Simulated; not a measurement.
## NH2 on the 1x1 (111) surface of fcc Au (the real clean face reconstructs), one in a 2x2 cell, started at the site 'bridge Au-Au (span 2.9 Å)'

Calculation: r2SCAN, at the PBE geometry and the start's symmetry (plane waves to 500 eV, PAW).

Model: 19-atom slab, 7.2 Å thick at the start under the adsorbate (thin: gaps and levels are the slab's own), 6x6x1 mesh, Fermi-Dirac 0.1 eV, dipole correction, single point; no symmetry held, on the structure that PBE left; spin-polarised, no spin-orbit, no U, no dispersion correction. The starting moment vanished. The program's check for a lower electronic state was not made. At the end it is bonded to 2 Au. In PBE it is, or lies within 0.03 eV of, the lowest of the starts that converged; the order may differ at this level.

- adsorption energy against NH3(g) − ½ H2(g) at the same level: 0.96 eV
- work function of the top face: 3.79 eV
- change of the work function: -1.35 eV
- change of the step from the bottom to the top vacuum level, against the clean slab: -1.39 eV
- height of the binding atom over the mean of the host atoms within 0.3 Å of the top one: 1.560 Å
- magnetic moment of the cell: 0.00 μB
- nearest host atoms of the binding atom: Au at 2.19 Å, Au at 2.19 Å, Au at 3.15 Å
- cost: about 18 core-minutes (a rough figure)

A negative adsorption energy means that the adsorbate is more stable on the surface than in its reference.
